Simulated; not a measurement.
Band offset of CaO/Ca0.5Cd0.5O (001) on CaO by the potential line-up, from a (001) superlattice of 6 layers of CaO and 6 of Ca0.5Cd0.5O (both in the rock salt type), in-plane lattice that of CaO; the cell holds Ca36O48Cd12 (the alloy is one fixed pattern in a 16-atom cell, repeated, and so ordered). Offsets are the edge of Ca0.5Cd0.5O less that of CaO.

Levels used, each named beside its values: PBE (plane waves to 420 eV, PAW); HSE06 (plane waves to 420 eV, PAW). Geometries and values that name no level are of the first. Spin–orbit coupling is left out; PBE gaps are too small against experiment. Its k-point mesh 5×5×1, Fermi–Dirac width 0.01 eV. HSE06 ran on meshes of its own (6×6×4, 3×3×4); its edges and gaps are taken over the mesh and over extra points off it, mostly where PBE has its edges.

| quantity (eV) | CaO | Ca0.5Cd0.5O |
|---|---|---|
| valence edge over the bulk's mean potential (HSE06) | 2.710 | 2.689 |
| conduction edge over the same (HSE06) | 8.023 | 4.753 |

In the superlattice the mean electrostatic potential energy in Ca0.5Cd0.5O lies +0.493 eV against that in CaO (PBE).

Question: Work out the offsets and the type of alignment.

Answer: Valence: 2.689 − (2.710) + (+0.493) = +0.47 eV. Conduction: 4.753 − (8.023) + (+0.493) = -2.78 eV. The junction is type I (straddling).
